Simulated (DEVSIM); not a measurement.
abrupt InP n-p junction

Structure: abrupt InP n-p junction, at 300 K.

```tsv
layer (left to right)	material	thickness (μm)	Nd (cm⁻³)	Na (cm⁻³)	τn (s)	τp (s)
1	InP	13.0	3.1e15	-	4.2e-10	4.2e-10
2	InP	140	-	1.3e17	4.2e-10	4.2e-10
```

Left contact: ohmic. Right contact: ohmic. Voltage is applied to the left contact. Recombination: SRH at mid-gap, Auger. Mobility is constant in doping.

This is a model device: material constants are rounded textbook-type values typed into the input, and sizes, dopings and lifetimes were drawn at random. Values at 300 K.

```
parameter         InP
-------------  ------
gap (eV)        1.344
affinity (eV)    4.38
permittivity     12.5
Nc (cm⁻³)      5.7e17
Nv (cm⁻³)      1.1e19
μn (cm²/Vs)      5200
μp (cm²/Vs)       170
Cn (cm⁶/s)      9e-31
Cp (cm⁶/s)      9e-31
```

Model (solved in DEVSIM): 1D drift-diffusion, Boltzmann statistics, complete ionisation; no tunnelling, impact ionisation, image-force lowering or self-heating.

Potential step across the device at zero bias: 1.094 V
Largest field in the device at zero bias: 32000 V/cm
Dark forward voltage at 1 A/cm²: 0.874 V
Dark forward voltage at 100 A/cm²: 1.470 V

Dark forward current:

```json
[
 {"V (V)": "-0.05", "J (A/cm²)": "-1.8e-8"},
 {"V (V)": "-0.15", "J (A/cm²)": "-1.9e-7"},
 {"V (V)": "-0.25", "J (A/cm²)": "-1.4e-6"},
 {"V (V)": "-0.35", "J (A/cm²)": "-1.1e-5"},
 {"V (V)": "-0.40", "J (A/cm²)": "-2.9e-5"},
 {"V (V)": "-0.50", "J (A/cm²)": "-0.00023"},
 {"V (V)": "-0.60", "J (A/cm²)": "-0.0018"},
 {"V (V)": "-0.70", "J (A/cm²)": "-0.015"},
 {"V (V)": "-0.80", "J (A/cm²)": "-0.16"},
 {"V (V)": "-0.90", "J (A/cm²)": "-1.9"},
 {"V (V)": "-0.95", "J (A/cm²)": "-5.3"},
 {"V (V)": "-1.05", "J (A/cm²)": "-18"},
 {"V (V)": "-1.15", "J (A/cm²)": "-36"},
 {"V (V)": "-1.25", "J (A/cm²)": "-55"},
 {"V (V)": "-1.35", "J (A/cm²)": "-75"},
 {"V (V)": "-1.45", "J (A/cm²)": "-96"},
 {"V (V)": "-1.50", "J (A/cm²)": "-110"},
 {"V (V)": "-1.60", "J (A/cm²)": "-130"},
 {"V (V)": "-1.70", "J (A/cm²)": "-150"},
 {"V (V)": "-1.80", "J (A/cm²)": "-170"}
]
```

Small-signal capacitance in reverse bias (quasi-static):

| V (V) | C (nF/cm²) |
|---|---|
| 0.4 | 13.7 |
| 1 | 11.5 |
| 2 | 9.40 |
| 3 | 8.15 |
| 4 | 7.30 |
| 6 | 6.17 |
| 8 | 5.45 |
| 10 | 4.93 |
| 13 | 4.37 |
| 16 | 3.97 |
| 20 | 3.57 |
